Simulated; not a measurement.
# Unnamed-code run on LaAl2Cu3 (Cmmm, 6 atoms in the cell): self-consistent single point

Method of the run: PBEsol, PAW files made with PBE (plane waves; the unnamed code).

The input file:

Unnamed-code input:
```yaml
crystal:
  lattice:
    - [2.688005, -4.514256, 0.000000]
    - [2.688005, 4.514256, 0.000000]
    - [0.000000, 0.000000, 4.170894]
  atoms:
    - { symbol: La, position: [0.000000, 0.000000, 0.000000] }
    - { symbol: Al, position: [0.500000, 0.000000, 0.500000] }
    - { symbol: Al, position: [0.000000, 0.500000, 0.500000] }
    - { symbol: Cu, position: [0.661090, 0.338910, 0.000000] }
    - { symbol: Cu, position: [0.338910, 0.661090, 0.000000] }
    - { symbol: Cu, position: [0.500000, 0.500000, 0.500000] }
kpoints:
  mp_grid: { grid: [5, 5, 6] }
hamiltonian:
  xc: pbesol
  pseudopotentials: { paw: { folder: ./paw }, kind: paw }
scf:
  occupations: { method: fermi_dirac, width: 0.0073 Ry }
output:
  forces: true
  eigenvalues: true
  stress: true
```

The program printed (abridged):

```
WARN basis.ecutwfc = 420 eV, the default
WARN dft: RAYON_NUM_THREADS=1 ignored (pool sized by the plan → 1); use --threads N
Pseudopotentials: kind: paw
Pseudopotential: La, paw, valence charge 11
Pseudopotential: Al, paw, valence charge 3
Pseudopotential: Cu, paw, valence charge 19
Crystal: 6 atoms, lattice volume = 101.222 Å³
Basis set: ecut = 420 eV, 1971 PW (Γ), exchange–correlation on 72×72×60 points (8 copies of the dense FFT grid, shifted against one another)
Bands: 45, of which v1, the nominal top of the filled ones, is band 37 counted from 1 (36 counted from 0)
Symmetry: 8 space group operations
Space group: Cmmm (ITA 65), of the structure as read, at distance tolerance 4.7e-5 Å
k-points: 36 of 150
PAW frozen core: La, regenerated for the run's functional, and the local potential with it
PAW frozen core: Al, regenerated for the run's functional, and the local potential with it
PAW frozen core: Cu, regenerated for the run's functional, and the local potential with it
Initial density: superposition of atomic densities (chi_scale 0.1, normalization cell, long waves kept (reshape's long-wave potential 0.00 eV rms))
Initial wavefunctions: pseudopotential atomic-orbital guess
Eigensolver: davidson
Functional: x = pbesol(κ = 0.804, μ = 0.12345679012345678), c = pbesol(β = 0.046)
SCF iter   1: F=—  HF=-27013.070156 eV  |F-HF|=—  |Δ(HF+E_count)|=         —  Δρ=1.36e0  dr2=2.19e3  ethr=3.10e-3  ⟨swp⟩=6.3  Hψ=5927  notcnv=0
all-band conjugate gradients solve this SCF's bands
preconditioner: auto → Kerker (q_TF=auto, 2.590 Å⁻¹)
SCF iter   2: F=—  HF=-26983.676939 eV  |F-HF|=—  |Δ(HF+E_count)|=    2.94e1  Δρ=2.37e-1  dr2=7.98e1  ethr=3.10e-3  ⟨swp⟩=5.9  Hψ=11806  notcnv=0  defer=7
automatic band count: the SCF goes on with 53 bands, as 45 were too few: the levels above may hold too much charge
SCF iter   3: F=—  HF=-26981.093136 eV  |F-HF|=—  |Δ(HF+E_count)|=    2.58e0  Δρ=1.81e-1  dr2=4.96e1  ethr=3.10e-3  ⟨swp⟩=2.1  Hψ=3972  notcnv=0  defer=64
SCF iter   4: F=—  HF=-26980.671213 eV  |F-HF|=—  |Δ(HF+E_count)|=   4.22e-1  Δρ=1.39e-1  dr2=2.76e1  ethr=3.10e-3  ⟨swp⟩=2.1  Hψ=3016  notcnv=0  defer=64
SCF iter   5: F=—  HF=-26980.263775 eV  |F-HF|=—  |Δ(HF+E_count)|=   4.07e-1  Δρ=9.39e-2  dr2=1.35e1  ethr=3.10e-3  ⟨swp⟩=2.2  Hψ=2380  notcnv=0  defer=52
SCF iter   6: F=—  HF=-26979.632133 eV  |F-HF|=—  |Δ(HF+E_count)|=   6.32e-1  Δρ=4.76e-2  dr2=3.11e0  ethr=3.10e-3  ⟨swp⟩=2.4  Hψ=2640  notcnv=0  defer=50
SCF iter   7: F=—  HF=-26979.421140 eV  |F-HF|=—  |Δ(HF+E_count)|=   2.11e-1  Δρ=3.24e-2  dr2=1.27e0  ethr=3.10e-3  ⟨swp⟩=2.0  Hψ=2385  notcnv=0  defer=48
SCF iter   8: F=—  HF=-26979.378979 eV  |F-HF|=—  |Δ(HF+E_count)|=   4.22e-2  Δρ=2.60e-2  dr2=8.82e-1  ethr=1.71e-3  ⟨swp⟩=2.0  Hψ=2292  notcnv=0  defer=48
   [... 4 lines left out ...]
SCF iter  13: F=—  HF=-26979.176057 eV  |F-HF|=—  |Δ(HF+E_count)|=   9.35e-3  Δρ=1.48e-3  dr2=2.42e-3  ethr=3.56e-5  ⟨swp⟩=2.2  Hψ=3290  notcnv=0  defer=48
SCF iter  14: F=—  HF=-26979.175436 eV  |F-HF|=—  |Δ(HF+E_count)|=   6.21e-4  Δρ=4.33e-4  dr2=1.40e-4  ethr=3.26e-6  ⟨swp⟩=2.0  Hψ=3050  notcnv=0  defer=48
SCF iter  15: F=—  HF=-26979.175398 eV  |F-HF|=—  |Δ(HF+E_count)|=   3.74e-5  Δρ=1.16e-4  dr2=1.80e-5  ethr=1.89e-7  ⟨swp⟩=2.0  Hψ=2756  notcnv=0  defer=48
SCF iter  16: F=—  HF=-26979.175389 eV  |F-HF|=—  |Δ(HF+E_count)|=   8.78e-6  Δρ=4.51e-5  dr2=3.08e-6  ethr=2.43e-8  ⟨swp⟩=1.6  Hψ=1993  notcnv=0  defer=49
SCF iter  17: F=—  HF=-26979.175389 eV  |F-HF|=—  |Δ(HF+E_count)|=   7.01e-7  Δρ=9.31e-6  dr2=1.35e-7  ethr=4.17e-9  ⟨swp⟩=2.0  Hψ=2764  notcnv=0  defer=49
SCF iter  18: F=-26979.175389 eV  HF=-26979.175389 eV  |F-HF|=4.10e-9  |Δ(HF+E_count)|=   3.58e-8  Δρ=2.23e-6  dr2=7.12e-9  ethr=1.35e-10  ⟨swp⟩=10.8  Hψ=8470  notcnv=0
SCF 1 converged in 18 iterations: F = -26979.175389 eV  dr2 = 7.12e-9
SCF converged after 18 iterations
Free energy (F): -26979.175389 eV
Harris-Foulkes:  -26979.175389 eV  (|F-HF|=4.10e-9)
Internal energy: -26979.088300 eV  (E = F + TS)
E sigma→0 (E₀):  -26979.131844 eV
Entropy (-TS):   -0.087089 eV (-14.515 meV/atom)
Fermi energy:    12.041464 eV
--- Per-component energies (eV) ---
  E_band       = -1344.867579
  E_kinetic    = 1020.580311
  E_local      = -18674.085717  (includes V_loc(G=0)·N_el)
  E_nonlocal   = 2776.085331
  E_hartree    = 8150.190527
  E_xc         = -424.209249
  E_vxc        = -472.387065  (∫ρ·V_xc dr)
  E_paw        = -11575.119220  (= ΣΔE_a)
  E_vpaw       = -2295.448165  (= ΣTr[D̂ρ^β])
  E_aug_tail   = 0.002722  (compensation charges beyond the density's cutoff)
  E_ewald      = -8253.358927
  E_core_change = 0.825922  (= ΣΔE_core)
  E_smearing   = -0.087089  (= −TS)
  E_closure    = 0.000000  (closes the sum)
  Σ components = -26979.175389   (vs F -26979.175389, Δ=0.00e0)
--- Forces (eV/Å), atoms counted from 1 ---
  atom   1  La     0.00000000     0.00000000     0.00000000
  atom   2  Al     0.00000000     0.00000000     0.00000000
  atom   3  Al    -0.00000000     0.00000000     0.00000000
  atom   4  Cu     0.00000000     0.00114118     0.00000000
  atom   5  Cu     0.00000000    -0.00114118     0.00000000
  atom   6  Cu     0.00000000     0.00000000     0.00000000
  max |Σ_I F_I| component: 2.47e-31 eV/Å
--- Stress (GPa, compression-positive) ---
       -1.941665       0.000000       0.000000
        0.000000      -3.079364       0.000000
        0.000000       0.000000      -1.862324
  P = ⅓ Tr σ = -2.2945 GPa (-22.945 kbar)
  The stress holds the Pulay correction. Without it, at fixed plane waves, as pw.x and ABINIT print it: P = -2.3366 GPa
--- Band table (eV; the first three rows and the last of 36) ---
  k-point 0: bands = ["-100.6153", "-100.6147", "-100.5101", "-58.1740", "-58.1697", "-58.1347", "-58.1322", "-58.1155", "-58.0976", "-58.0858", "-57.9912", "-57.9676", "-20.0708", "-3.9581", "-3.9059", "-3.6571", "3.0617", "7.3898", "7.5648", [...]
  k-point 1: bands = ["-100.6153", "-100.6147", "-100.5102", "-58.1732", "-58.1716", "-58.1347", "-58.1322", "-58.1126", "-58.0984", "-58.0867", "-57.9912", "-57.9677", "-20.0658", "-3.9456", "-3.8957", "-3.7557", "3.3379", "7.4996", "7.5374", [...]
  k-point 2: bands = ["-100.6152", "-100.6147", "-100.5102", "-58.1752", "-58.1714", "-58.1347", "-58.1321", "-58.1067", "-58.1002", "-58.0892", "-57.9913", "-57.9677", "-20.0558", "-3.9432", "-3.9203", "-3.8751", "4.0902", "6.9351", "7.4910", [...]
  k-point 35: bands = ["-100.6151", "-100.6148", "-100.5103", "-58.1770", "-58.1702", "-58.1351", "-58.1317", "-58.1032", "-58.1003", "-58.0918", "-57.9913", "-57.9678", "-20.0484", "-4.0042", "-3.9911", "-3.8790", "5.0129", "7.0886", "7.2611", [...]
```

The run converged in 18 iterations.

The starting cell comes from a database of computed structures (which also holds hypothetical and non-ambient phases and stackings), without a prior relaxation at this level. Its lattice was rescaled by a random factor within 2.5 % of one. Spin polarisation is off. The unnamed code's pressure includes its estimate of the finite-basis (Pulay) stress.
